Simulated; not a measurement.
A computed series for GeSb4Te7: response to strain

Start from GeSb₄Te₇ (space group P-3m1, No. 164; a cell from a computed database, its experimental status unchecked).

```xyz
12
Lattice="4.2570 0.0000 0.0000 -2.1285 3.6866 0.0000 0.0000 0.0000 23.3913" Properties=species:S:1:pos:R:3 pbc="T T T"
Ge     0.0000     0.0000    11.6957
Sb     2.1285     1.2289    21.4238
Sb     0.0000     2.4578     1.9675
Sb     0.0000     2.4578     8.0438
Sb     2.1285     1.2289    15.3475
Te     0.0000     2.4578    19.7016
Te     2.1285     1.2289     3.6897
Te     0.0000     0.0000    17.0634
Te     0.0000     0.0000     6.3279
Te     2.1285     1.2289    10.0312
Te     0.0000     2.4578    13.3602
Te     0.0000     0.0000     0.0000
```

Cartesian axes are those of the cell as printed.

Strains are applied to the cell and any free atomic positions relax; under biaxial strain the out-of-plane vector relaxes too.

Computed with DFT with PBE-D3(BJ), PAW potentials and a 420 eV plane-wave cutoff, no spin-orbit coupling.

Notes on the quantities. energy relative to the base: free energy F.

```csv
change,volume per atom,energy relative to the base,band gap
base,30.59 Å³,0 meV/atom,0.08 eV
"biaxial strain −4.28 %, plane normal [001], relaxed out of plane",29.22 Å³,–,zero
isotropic strain +0.49 %,31.04 Å³,+0.8 meV/atom,0.11 eV
isotropic strain +2.18 %,32.64 Å³,+13 meV/atom,0.18 eV
tensor shear ε_xy = +0.69 %,30.59 Å³,+0.6 meV/atom,zero
```

The mesh was chosen for an insulator and is coarse for the gapless case. Spin-orbit coupling, missing from the scalar runs, can matter with Sb and Te. No phonon test of stability was made. All final runs are without spin polarisation. Gaps under 0.05 eV, about the width of the smearing, are given as zero. The D3 term's C6 switches between coordination references near this geometry, which can add small steps to energies. The zero or small gap of GeSb4Te7 can change with the level of theory.
